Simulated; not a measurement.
# Response to strain in TiC

Take TiC in the rock salt structure (space group Fm-3m, No. 225; a = 4.3330 Å; relaxed with 0.1 eV smearing) as the base. Axes: x, y, z lie along the cube axes.

Strains are applied to the cell and any free atomic positions relax; under biaxial strain the out-of-plane vector relaxes too.

Levels (PAW): PBE (420 eV, without spin-orbit coupling); r2SCAN (500 eV, no spin-orbit coupling); PBE+SOC (420 eV, spin-orbit coupling included).

Pressures by level, all at the geometries relaxed with PBE:

```tsv
case	PBE	r2SCAN	PBE+SOC
base	0.0 GPa	-0.9 GPa	0.0 GPa
biaxial strain +1.06 %, plane normal [110], relaxed out of plane	-3.7 GPa	-4.7 GPa	-3.7 GPa
biaxial strain +4.46 %, plane normal [110], relaxed out of plane	-13.6 GPa	-15.0 GPa	-13.6 GPa
isotropic strain +0.87 %	-6.2 GPa	-7.3 GPa	-6.2 GPa
uniaxial strain ε_xx = +1.16 %	-2.8 GPa	-3.8 GPa	-2.8 GPa
uniaxial strain ε_yy = +1.94 %	-4.5 GPa	-5.5 GPa	-4.5 GPa
```

A biaxial case was relaxed in a doubled cell and then solved in the primitive one. Single points use the geometry relaxed with PBE. Their cutoffs differ, which shifts pressures a little. Differences between runs with and without spin-orbit coupling are approximate. Stability against distortions was not tested. The runs without spin-orbit coupling are not spin-polarised.
